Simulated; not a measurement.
# A computed series for I4mm Co5Ge7: pressure series

Take Co5Ge7 (space group I4mm, No. 107; a = 7.639 Å, c = 5.804 Å; non-magnetic; a known compound of the Co–Ge system) as the base.

Cell and atoms are relaxed at each pressure.

Levels (PAW): PBE (420 eV, no spin-orbit coupling); PBEsol (420 eV, scalar-relativistic without spin-orbit coupling).

The base cell above is that of PBE; each level relaxes its own structures.

```
case              lattice parameter a, PBE  lattice parameter a, PBEsol
----------------  ------------------------  ---------------------------
pressure −2 GPa                    7.675 Å                      7.564 Å
pressure −1 GPa                    7.657 Å                      7.548 Å
pressure 0.3 GPa                   7.634 Å                      7.529 Å
pressure 0.7 GPa                   7.628 Å                      7.523 Å
pressure 1.5 GPa                   7.614 Å                      7.512 Å
pressure 3 GPa                     7.591 Å                      7.491 Å
pressure 5 GPa                     7.561 Å                      7.465 Å
pressure 7.5 GPa                   7.527 Å                      7.436 Å
pressure 10 GPa                    7.494 Å                      7.407 Å
```

PBE lies above PBEsol in every row, by 0.087 Å to 0.111 Å. They put the cases in the same order.

Load acts through the strain it causes; cell and atoms are relaxed under it. No phonon test of stability was made. No other phases were tried under pressure. Starting moments died away, wholly or in part, for the base; another magnetic solution may exist. The final runs are not spin-polarised. An odd electron count without spin: Co5Ge7.
